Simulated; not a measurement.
Impurities on the Ga site of metastable zinc-blende GaN. The bounds on chemical potentials count only the phases computed here; "not settled" covers levels within 0.1 eV of a band edge and carriers that are partly localised.

The numbers are results of PBE, PAW (plane waves to 420 eV), not measurements. Cell and caveats: 64-site cell; 2×2×2 shifted k-points; host gap 1.54 eV; charged states image-corrected; no spin–orbit coupling; no Hubbard U; energies good to tenths of an eV; flagged in the runs: for some of the defects a doubtful potential alignment.

```tsv
impurity	neighbours in the neutral state (Å)	moment (μB)	E_f of the neutral state (eV; limit and bounding phases)	levels above the VBM (eV)
Eu	N 2.22, N 2.22, N 2.22, N 2.22	6.0	3.45 (Ga-rich, EuGa4 (I4/mmm))	not settled
Cr	N 1.95, N 1.95, N 1.95, N 1.95	3.0	–	not settled
Mg	N 2.06, N 2.06, N 2.06, N 2.06	1.0	–	shallow acceptor
In	N 2.12, N 2.12, N 2.12, N 2.12	not spin-polarised	–	none in the gap
Sc	N 2.06, N 2.06, N 2.06, N 2.06	not spin-polarised	0.14 (Ga-rich, ScGa3 (Pm-3m))	none in the gap
Be	N 1.84, N 1.84, N 1.84, N 1.84	0.9	–	shallow acceptor
Ge	N 1.91, N 1.91, N 1.91, N 1.91	fractional	–	shallow donor
```

Deep levels: none. Shallow donors: Ge. Shallow acceptors: Mg, Be. No level in the gap: In, Sc. Not decided here: Eu, Cr.
